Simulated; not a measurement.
composition SnGe15, cell Sn4Ge60, first heated far above this temperature, then brought to it [in the run: it was liquid; mean temperature 1500 K (target 1490 K)]; MD at a mean temperature of 1500 K and a mean pressure of 0.0 GPa, 6.0 ps sampled (in preparation the cell's shape was held), k-points: one point, (1/4, 1/4, 1/4), no spin polarisation or spin-orbit coupling.

Prepared at the same level. The atoms began on random sites, so units and networks may differ from a laboratory melt's. Atoms moved only 1.2 Å² (mean square) in the hot stage, but 33 Å² (Ge) and 24 Å² (Sn) within 3.6 ps of the sampled run, so the liquid kept mixing. On the run's last frame a denser k-mesh moved the forces by 0.093 eV/Å rms, the static pressure by 0.04 GPa and the free energy by 6 meV/atom, which is about how far such values are converged. Warnings of the run: stress scf threshold loose, symmetry auto disabled.

**Question.** Predict the Ge-Sn-Ge angle; coordination of Sn (bonds up to Ge-Sn 4.06, Sn-Sn 3.90 Å); first peak of g(Ge-Ge) from the program with PBE.

**Answer.** 
Ge-Sn-Ge angle: mean 95°, spread 35°, most frequent near 50°
coordination of Sn (bonds up to Ge-Sn 4.06, Sn-Sn 3.90 Å): 10.7 (11-fold 22 %, 12-fold 20 %, 10-fold 18 %)
first peak of g(Ge-Ge): 2.69 Å, height 2.1
